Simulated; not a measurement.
AlN (model structure, started from the HgO type, Fm-3m, No. 225, 6 atoms in the cell) was calculated with PBEsol (PAW).

Settings: plane-wave cutoff 520 eV, 12×12×6 k mesh (along the axes of the cell as run), Fermi–Dirac smearing 0.01 eV, scalar-relativistic PAW data made under PBE.

Cell (relaxed with PBE-D3(BJ)):

```xyz
6
Lattice="2.8534 0.0000 0.0000 -1.4267 2.4711 0.0000 0.0000 0.0000 6.9893" Properties=species:S:1:pos:R:3 pbc="T T T"
Al     0.4756     0.8237     3.4947
Al     1.9022     0.0000     5.8245
Al    -0.9511     1.6474     1.1649
N      0.4756     0.8237     0.0000
N      1.9023     0.0000     2.3298
N     -0.9511     1.6474     4.6596
```

Question: Estimate the band gap and smallest direct gap on the k points sampled that the calculation returns.

Answer: 
- band gap = 4.62 eV (indirect)
- smallest direct gap on the k points sampled = 5.74 eV

Note: the relaxation could raise the start's symmetry but not lower it, so the cell can be a saddle point; cell and atoms aren't relaxed at this level (pressure 2.0 GPa).

The computed numbers hold no vibrational or temperature effects.

A model structure was made by putting elements into a prototype or built by hand; it is no filed structure, need not be a known phase, and can be a saddle point held by its symmetry.
